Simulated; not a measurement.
Band offset of SrO/MgS (110) on SrO by the potential line-up, from a (110) superlattice of 7 layers of SrO and 7 of MgS (both in the rock salt type), in-plane lattice that of SrO; the cell holds Sr7O7Mg7S7. Offsets are the edge of MgS less that of SrO.

Values marked by level come from PBE (plane waves to 420 eV, PAW); HSE06 (plane waves to 420 eV, PAW). Geometries and values that name no level are of the first. Spin–orbit coupling is left out; PBE gaps are too small against experiment. Its k-point mesh 7×5×1, Fermi–Dirac width 0.01 eV. HSE06 ran on meshes of its own (6×4×6, 6×4×5); its edges and gaps are taken over the mesh and over extra points off it, mostly where PBE has its edges.

| quantity (eV) | SrO | MgS |
|---|---|---|
| valence edge over the bulk's mean potential (HSE06) | 4.371 | 2.903 |
| conduction edge over the same (HSE06) | 9.169 | 6.619 |

In the superlattice the mean electrostatic potential energy in MgS lies +3.395 eV against that in SrO (PBE).

Task: Work out the offsets and the type of alignment.

Result: Valence: 2.903 − (4.371) + (+3.395) = +1.93 eV. Conduction: 6.619 − (9.169) + (+3.395) = +0.84 eV. The junction is type II (staggered).
